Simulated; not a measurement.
Terminations of the (0001) surface of wurtzite GaN (Ga plane on top), measured from the surface '2x2 with 3 H on 4 top atoms'. Atoms come from or go to: Al: fcc Al, Ga: alpha gallium, H: ½ H2(g), In: tetragonal indium, Mg: hcp Mg, N: ½ N2(g), Si: silicon. ΔE is the energy of forming the row's surface from that one (negative: more stable at these reservoirs); the vacuum level's shift is aligned on the shared bottom. No zero-point or thermal terms. These are constructed structures in small cells; real faces may alloy, dewet or reconstruct in larger ones, and not all known structures of the face are among them. Slabs of about 14 Å, Fermi-Dirac smearing of 0.025 eV. Bottom of the slabs: H caps. Relaxed from the named starts with such symmetry as they have, on meshes of like density; energies extrapolated to zero smearing; spin only where a row says so; no spin-orbit coupling, no U. Brackets mark spin-polarised runs, whose order is one that fits the cell. Where a second, spin-polarised start was run, the lower counts. A dash marks a value that is undefined for that row (no clear gap, or no work function of a gapped slab) or was not read reliably on its mesh.

These are PBE (plane waves to 420 eV, PAW) values and carry that method's errors.

```tsv
surface	atoms added per 1x1	ΔE per 1x1 (eV)	slab gap (eV)	shift of the vacuum level (eV)	work function (eV)
2x2 Ga adatom at T1 [spin start, no net moment]	+0.25 Ga, -0.75 H	…	0.28	-0.60	–
H on every top atom [spin start, no net moment]	+0.25 H	0.34	–	0.64	7.41
2x2 Mg adatom at H3 [spin, 1.0 μB a cell]	-0.75 H, +0.25 Mg	0.73	–	-2.07	–
2x2 with 2 H on 4 top atoms [spin, 0.9 μB a cell]	-0.25 H	0.28	–	-0.37	4.60
2x2 with 1 H on 4 top atoms [spin start, no net moment]	-0.5 H	0.57	0.30	-0.56	–
2x2 N adatom at T1 [spin, 0.9 μB a cell]	-0.75 H, +0.25 N	1.43	–	0.93	5.70
2x2 Ga adatom at H3	+0.25 Ga, -0.75 H	…	0.27	-1.18	–
2x2 Al adatom at H3	+0.25 Al, -0.75 H	0.72	0.41	-1.44	–
2x2 In adatom at H3	-0.75 H, +0.25 In	0.63	–	-1.47	–
2x2 Si adatom at T4 [spin, 0.9 μB a cell]	-0.75 H, +0.25 Si	0.74	–	-1.01	3.95
2x2 with 3 H on 4 top atoms	none	0.00	1.90	0.00	–
2x2 Si adatom at H3 [spin, 1.0 μB a cell]	-0.75 H, +0.25 Si	…	…	-0.43	–
```

Question: Some entries are withheld; supply them.

Answer: 
- 2x2 Ga adatom at T1 [spin start, no net moment], ΔE per 1x1 (eV): 0.91
- 2x2 Ga adatom at H3, ΔE per 1x1 (eV): 0.61
- 2x2 Si adatom at H3 [spin, 1.0 μB a cell], ΔE per 1x1 (eV): 0.66
- 2x2 Si adatom at H3 [spin, 1.0 μB a cell], slab gap (eV): 0.26
